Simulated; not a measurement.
Abridged output:

```
Pseudopotential: Tl, paw, valence charge 13
Pseudopotential: F, paw, valence charge 7
Crystal: 8 atoms, lattice volume = 207.474 Å³
Basis set: ecut = 420 eV, 4043 PW (Γ), exchange–correlation on 90×90×72 points (8 copies of the dense FFT grid, shifted against one another)
Bands: 48, of which v1, the nominal top of the filled ones, is band 40 counted from 1 (39 counted from 0)
Symmetry: 8 space group operations
k-points: 48 of 210
Functional: x = pbe(κ = 0.804, μ = 0.2195149727645171), c = pbe(β = 0.06672455060314922)
SCF iter   1: F=—  HF=-49012.823421 eV  |F-HF|=—  |Δ(HF+E_count)|=         —  Δρ=1.05e-3  dr2=3.52e-3  ethr=1.77e-3  ⟨swp⟩=6.1  Hψ=7843  notcnv=0
SCF iter   2: F=—  HF=-49012.829085 eV  |F-HF|=—  |Δ(HF+E_count)|=   5.66e-3  Δρ=6.79e-4  dr2=9.16e-4  ethr=4.40e-6  ⟨swp⟩=2.3  Hψ=4614  notcnv=0  defer=4
SCF 1 converged in 9 iterations: F = -49012.829827 eV  dr2 = 1.12e-10
SCF converged after 9 iterations
Free energy (F): -49012.829827 eV
Internal energy: -49012.829827 eV  (E = F + TS)
E sigma→0 (E₀):  -49012.829827 eV
Fermi energy:    4.707489 eV
--- Forces (eV/Å), atoms counted from 1 ---
  atom   1  Tl    -0.00016154    -0.00005317     0.00000000
  atom   2  Tl     0.00016154     0.00005317     0.00000000
  atom   3  Tl    -0.00016154     0.00005317     0.00000000
  atom   4  Tl     0.00016154    -0.00005317     0.00000000
  atom   5  F      0.00002441     0.00007318     0.00000000
  atom   6  F     -0.00002441    -0.00007318     0.00000000
  atom   7  F      0.00002441    -0.00007318     0.00000000
  atom   8  F     -0.00002441     0.00007318     0.00000000
--- Stress (GPa, compression-positive) ---
        0.006878       0.000000       0.000000
        0.000000       0.001255       0.000000
        0.000000       0.000000       0.001813
  P = ⅓ Tr σ = 0.0033 GPa (0.033 kbar)
```

Problem. What was computed, and what are the main results?

Solution. TlF, 8 atoms in the cell, with PBE (PAW, spin-orbit coupling left out). The last SCF converged to F = -49012.829827 eV, or -6126.6037 eV per atom, at a pressure of 0.00 GPa. The total energy compares only with runs of the same code, potentials and settings.

Spin-orbit coupling, missing from the scalar runs, can matter with Tl. Whether these cells are dynamically stable was not tested. The cell is TlF (space group Pbcm, No. 57).
